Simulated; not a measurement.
Results of HSE06 (plane waves, PAW) for cubic perovskite BaZrO3.

Settings: plane-wave cutoff 460 eV, 6×6×6 k mesh, Fermi–Dirac smearing 0.01 eV, scalar-relativistic PAW data made under PBE.

Response to compression and expansion:

```json
[
 {"V (Å³/atom)": "13.997", "P (GPa)": "9.45", "direct gap at Γ (eV)": "5.056", "smallest gap on the k mesh (eV)": "4.847"},
 {"V (Å³/atom)": "14.366", "P (GPa)": "4.41", "direct gap at Γ (eV)": "5.023", "smallest gap on the k mesh (eV)": "4.782"},
 {"V (Å³/atom)": "14.686", "P (GPa)": "0.54", "direct gap at Γ (eV)": "4.989", "smallest gap on the k mesh (eV)": "4.725"},
 {"V (Å³/atom)": "15.103", "P (GPa)": "-3.87", "direct gap at Γ (eV)": "4.940", "smallest gap on the k mesh (eV)": "4.649"},
 {"V (Å³/atom)": "15.471", "P (GPa)": "-7.25", "direct gap at Γ (eV)": "4.891", "smallest gap on the k mesh (eV)": "4.582"}
]
```

The fundamental gap (4.72 eV at the equilibrium volume, on the SCF mesh) lies elsewhere than Γ–Γ.

Measured, for comparison: band gap 5.3 eV (temperature not stated, not corrected to a static lattice, first of three measured values (5.3, 4.86, 4.8); as tabulated in Lindman et al. (2015), arXiv:1503.06612).

Note: the relaxation could not lower the start's symmetry, so the cell can be a saddle point above a distorted one.

Spin–orbit coupling is not included.
